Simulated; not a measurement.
La₂O₃ (P-3m1, No. 164, 15 atoms in the cell; start mp-557691) was calculated with r²SCAN (PAW).

Run with plane-wave cutoff 560 eV, 10×10×4 k mesh (along the axes of the cell as run), Fermi–Dirac smearing 0.01 eV, scalar-relativistic PAW data made under PBE.

Cell (relaxed at this level). It holds three primitive cells of 5 atoms each, so its bands are folded, and direct gaps in it can be smaller than those of the primitive cell:

```xyz
15
Lattice="7.0075 -1.9676 -0.1887 7.0075 1.9676 -0.1887 -1.7983 0.0000 8.9861" Properties=species:S:1:pos:R:3 pbc="T T T"
La     2.7543     0.0000     7.6108
La     9.4625     0.0000     0.9980
La     8.0253     0.0000     4.4894
La     4.1914     0.0000     4.1194
La    -1.0797     0.0000     7.2404
La    13.2964     0.0000     1.3684
O      1.0289     0.0000     5.9919
O     11.1879     0.0000     2.6169
O      1.7361     0.0000     2.9323
O     10.4807     0.0000     5.6765
O      5.9172     0.0000     5.7378
O      6.2996     0.0000     2.8710
O      0.6458     0.0000     8.8590
O     11.5709     0.0000    -0.2502
O      7.0075     0.0000    -0.1887
```

Q: Give the computed band gap, smallest direct gap on the k points sampled and direct gap at Γ.

A: 
* **band gap**: 4.23 eV
* **smallest direct gap on the k points sampled**: 4.34 eV
* **direct gap at Γ**: 4.74 eV

Spin–orbit coupling is not included.

Static lattice: no zero-point or thermal effects.

A start named mp-… is a Materials Project structure, which need not be a measured phase.

The program is a code for electronic structure.
